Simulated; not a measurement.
Start of a relaxation of (GaP)17/(BeTe)1 zinc blende (110) superlattice on GaP:

```yaml
crystal:
  lattice:
    - [3.89389, 0.00000, 0.00000]
    - [0.00000, 5.50491, 0.00000]
    - [0.00000, 0.00000, 35.13511]
  atoms:
    - { symbol: Ga, position: [0.00000, 0.00000, 0.00000] }
    - { symbol: P, position: [0.50000, 0.25000, 0.00000] }
    - { symbol: Ga, position: [0.50000, 0.50000, 0.05541] }
    - { symbol: P, position: [0.00000, 0.75000, 0.05541] }
    - { symbol: Ga, position: [0.00000, 0.00000, 0.11083] }
    - { symbol: P, position: [0.50000, 0.25000, 0.11083] }
    - { symbol: Ga, position: [0.50000, 0.50000, 0.16624] }
    - { symbol: P, position: [0.00000, 0.75000, 0.16624] }
    - { symbol: Ga, position: [0.00000, 0.00000, 0.22165] }
    - { symbol: P, position: [0.50000, 0.25000, 0.22165] }
    - { symbol: Ga, position: [0.50000, 0.50000, 0.27707] }
    - { symbol: P, position: [0.00000, 0.75000, 0.27707] }
    - { symbol: Ga, position: [0.00000, 0.00000, 0.33248] }
    - { symbol: P, position: [0.50000, 0.25000, 0.33248] }
    - { symbol: Ga, position: [0.50000, 0.50000, 0.38789] }
    - { symbol: P, position: [0.00000, 0.75000, 0.38789] }
    - { symbol: Ga, position: [0.00000, 0.00000, 0.44330] }
    - { symbol: P, position: [0.50000, 0.25000, 0.44330] }
    - { symbol: Ga, position: [0.50000, 0.50000, 0.49872] }
    - { symbol: P, position: [0.00000, 0.75000, 0.49872] }
    - { symbol: Ga, position: [0.00000, 0.00000, 0.55413] }
    - { symbol: P, position: [0.50000, 0.25000, 0.55413] }
    - { symbol: Ga, position: [0.50000, 0.50000, 0.60954] }
    - { symbol: P, position: [0.00000, 0.75000, 0.60954] }
    - { symbol: Ga, position: [0.00000, 0.00000, 0.66496] }
    - { symbol: P, position: [0.50000, 0.25000, 0.66496] }
    - { symbol: Ga, position: [0.50000, 0.50000, 0.72037] }
    - { symbol: P, position: [0.00000, 0.75000, 0.72037] }
    - { symbol: Ga, position: [0.00000, 0.00000, 0.77578] }
    - { symbol: P, position: [0.50000, 0.25000, 0.77578] }
    - { symbol: Ga, position: [0.50000, 0.50000, 0.83120] }
    - { symbol: P, position: [0.00000, 0.75000, 0.83120] }
    - { symbol: Ga, position: [0.00000, 0.00000, 0.88661] }
    - { symbol: P, position: [0.50000, 0.25000, 0.88661] }
    - { symbol: Be, position: [0.50000, 0.50000, 0.94330] }
    - { symbol: Te, position: [0.00000, 0.75000, 0.94330] }
```

These are PBE (plane waves to 420 eV, PAW) values and carry that method's errors. Spin–orbit coupling is left out. Its k-point mesh 6×5×1, Fermi–Dirac width 0.01 eV.

Held fixed: cell quantities a, b, angles; free forces relaxed under 0.02 eV/Å.

Question: What does it relax into, and how much energy is released?

Answer: The energy falls by 0.981 eV, and the end has space group Pmm2, which the start had and the run cannot lower.

```yaml
crystal:
  lattice:
    - [3.89389, 0.00000, 0.00000]
    - [0.00000, 5.50491, 0.00000]
    - [0.00000, 0.00000, 35.10652]
  atoms:
    - { symbol: Ga, position: [0.00000, 0.01630, 0.00363] }
    - { symbol: P, position: [0.50000, 0.25776, 0.99714] }
    - { symbol: Ga, position: [0.50000, 0.50001, 0.05376] }
    - { symbol: P, position: [0.00000, 0.74965, 0.05622] }
    - { symbol: Ga, position: [0.00000, 0.00172, 0.11128] }
    - { symbol: P, position: [0.50000, 0.25193, 0.10996] }
    - { symbol: Ga, position: [0.50000, 0.50106, 0.16568] }
    - { symbol: P, position: [0.00000, 0.75102, 0.16640] }
    - { symbol: Ga, position: [0.00000, 0.00142, 0.22171] }
    - { symbol: P, position: [0.50000, 0.25143, 0.22132] }
    - { symbol: Ga, position: [0.50000, 0.50127, 0.27685] }
    - { symbol: P, position: [0.00000, 0.75123, 0.27706] }
    - { symbol: Ga, position: [0.00000, 0.00131, 0.33247] }
    - { symbol: P, position: [0.50000, 0.25130, 0.33235] }
    - { symbol: Ga, position: [0.50000, 0.50126, 0.38783] }
    - { symbol: P, position: [0.00000, 0.75123, 0.38788] }
    - { symbol: Ga, position: [0.00000, 0.00128, 0.44330] }
    - { symbol: P, position: [0.50000, 0.25127, 0.44330] }
    - { symbol: Ga, position: [0.50000, 0.50126, 0.49878] }
    - { symbol: P, position: [0.00000, 0.75123, 0.49873] }
    - { symbol: Ga, position: [0.00000, 0.00131, 0.55414] }
    - { symbol: P, position: [0.50000, 0.25130, 0.55426] }
    - { symbol: Ga, position: [0.50000, 0.50127, 0.60976] }
    - { symbol: P, position: [0.00000, 0.75123, 0.60955] }
    - { symbol: Ga, position: [0.00000, 0.00142, 0.66490] }
    - { symbol: P, position: [0.50000, 0.25143, 0.66529] }
    - { symbol: Ga, position: [0.50000, 0.50106, 0.72093] }
    - { symbol: P, position: [0.00000, 0.75102, 0.72021] }
    - { symbol: Ga, position: [0.00000, 0.00172, 0.77533] }
    - { symbol: P, position: [0.50000, 0.25193, 0.77665] }
    - { symbol: Ga, position: [0.50000, 0.50001, 0.83285] }
    - { symbol: P, position: [0.00000, 0.74965, 0.83039] }
    - { symbol: Ga, position: [0.00000, 0.01630, 0.88298] }
    - { symbol: P, position: [0.50000, 0.25776, 0.88947] }
    - { symbol: Be, position: [0.50000, 0.45141, 0.94330] }
    - { symbol: Te, position: [0.00000, 0.71626, 0.94330] }
```
